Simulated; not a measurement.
Input and output of a zone-centre phonon calculation for PbBrF (P4/nmm, 6 atoms in the cell).

Level of theory: LDA (PW92), default PAW files made with PBE (plane waves).

```yaml
crystal:
  lattice:
    - [4.19761, 0.00000, 0.00000]
    - [0.00000, 4.19761, 0.00000]
    - [0.00000, 0.00000, 7.68533]
  atoms:
    - { symbol: Pb, position: [0.00000, 0.50000, 0.80940] }
    - { symbol: Pb, position: [0.50000, 0.00000, 0.19060] }
    - { symbol: Br, position: [0.50000, 0.00000, 0.65273] }
    - { symbol: Br, position: [0.00000, 0.50000, 0.34727] }
    - { symbol: F, position: [0.50000, 0.50000, 0.00000] }
    - { symbol: F, position: [0.00000, 0.00000, 0.00000] }
```

Reference input (self-consistent single point, DFT, LDA (PW92), plane waves, default PAW files made with PBE): basis.ecutwfc = 30.9 Ry; kpoints.mp_grid.grid = 6 6 4; hamiltonian.xc = lda; hamiltonian.pseudopotentials = {kind: paw} (the program's default PAW files); scf.occupations.method = fermi_dirac; scf.occupations.width = 0.0037 Ry. This run's input differs from it in these lines:

Input:
```diff
@@ -17,3 +17,3 @@
   mp_grid:
-    grid: [6, 6, 4]
+    grid: [4, 4, 2]
 hamiltonian:
@@ -24,8 +24,7 @@
   occupations:
-    method: fermi_dirac
-    width: 0.0037 Ry
-output:
-  forces: true
-  eigenvalues: true
-  stress: true
+    method: fixed
+phonons:
+  method: dfpt
+  dielectric: true
+  rigid_motions: translations
```

The program printed (abridged):

```
SCF iter   1: F=—  HF=-30184.144555 eV  |F-HF|=—  |Δ(HF+E_count)|=         —  Δρ=1.28e-2  dr2=1.73e-1  ethr=1.77e-3  ⟨swp⟩=5.2  Hψ=2189  notcnv=0  defer=67
all-band conjugate gradients solve this SCF's bands
preconditioner: auto → Resta (q_TF=auto, 2.355 Å⁻¹)
SCF iter   2: F=—  HF=-30184.107410 eV  |F-HF|=—  |Δ(HF+E_count)|=   3.71e-2  Δρ=5.74e-3  dr2=2.92e-2  ethr=3.08e-4  ⟨swp⟩=2.0  Hψ=1300  notcnv=0  defer=68
   [... lines left out ...]
SCF iter   6: F=—  HF=-30184.100157 eV  |F-HF|=—  |Δ(HF+E_count)|=   4.57e-6  Δρ=1.50e-5  dr2=2.80e-7  ethr=1.87e-8  ⟨swp⟩=2.3  Hψ=1093  notcnv=0  defer=36
SCF iter   7: F=—  HF=-30184.100156 eV  |F-HF|=—  |Δ(HF+E_count)|=   1.17e-6  Δρ=4.05e-6  dr2=2.22e-8  ethr=5.01e-10  ⟨swp⟩=2.3  Hψ=1049  notcnv=0  defer=34
SCF iter   8: F=—  HF=-30184.100156 eV  |F-HF|=—  |Δ(HF+E_count)|=   4.28e-9  Δρ=2.15e-6  dr2=3.53e-9  ethr=3.97e-11  ⟨swp⟩=2.0  Hψ=1046  notcnv=0  defer=34
SCF iter   9: F=-30184.100156 eV  HF=-30184.100156 eV  |F-HF|=0.00e0  |Δ(HF+E_count)|=  8.66e-10  Δρ=2.60e-7  dr2=6.46e-11  ethr=1.00e-12  ⟨swp⟩=12.4  Hψ=4827  notcnv=0
SCF 1 converged in 9 iterations: F = -30184.100156 eV  dr2 = 6.46e-11
DFPT response loops at Γ: preconditioner auto → Resta (q_TF=auto, 2.355 Å⁻¹)  ε∞=5.1 (no band partly filled) …
── the response to a field inside a basis, on 6×6×4 k-points: an SCF that follows is theirs, and a resumed run solves both again ──
Crystal: 6 atoms, lattice volume = 135.415 Å³
Bands: 29, of which v1, the nominal top of the filled ones, is band 28 counted from 1 (27 counted from 0)
k-points: 12 of 144
Initial density: handed on by an earlier stage of this run
Initial wavefunctions: pseudopotential atomic-orbital guess (no wavefunctions were taken with the density)
Eigensolver: Dense (12 Hₖ)
   [... lines left out ...]
WARN: field response: ε∞ stands inside a basis, on 6×6×4 points …
Free energy (F): -30184.100156 eV
Fermi energy:    5.443788 eV
   [... lines left out ...]
         19.76      2             0.0000
         23.17      1             9.6167
         49.92      1             3.9824
   [... 9 lines left out ...]
  optical modes at Γ + LO–TO along q̂ = [0.0000, 0.0000, 1.0000]:
      ω (cm⁻¹)  modes    IR ((D/Å)²/amu)
         19.76      2             0.0000
         23.17      2            19.2333
         74.40      1             0.0000
   [... 7 lines left out ...]
```

The run took 14 SCF iterations in all, over two SCFs (9 in the first).

Summary of the result:
* **Free energy E − TS (on the zero of these files)**: -30184.1002 eV
* **Top of the valence band (on the code's own zero)**: 5.44 eV
* **Gap on the k-point mesh**: 2.32 eV
* **Zone-centre frequencies (cm⁻¹; negative means imaginary)**: 0, 0, 0, 20, 20, 23, 23, 50, 74, 77, 77, 109, 134, 134, 199, 202, 202, 248
* **ε∞, with the field response solved on 6×6×4 k-points, denser than the input's mesh (xx, yy, zz)**: 5.82, 5.82, 4.72
* **Born charges from the same field response (mean of the diagonal, e)**: Pb 3.77, Pb 3.77, Br -1.81, Br -1.81, F -1.96, F -1.96

The starting cell comes from a database of computed structures (which also holds hypothetical and non-ambient phases and stackings), without a prior relaxation at this level. Its lattice was rescaled by up to half a per cent. Spin-orbit coupling is off. The frequencies listed for the zone centre hold no LO-TO term.

Cost on one core of a shared machine: roughly 2 min.
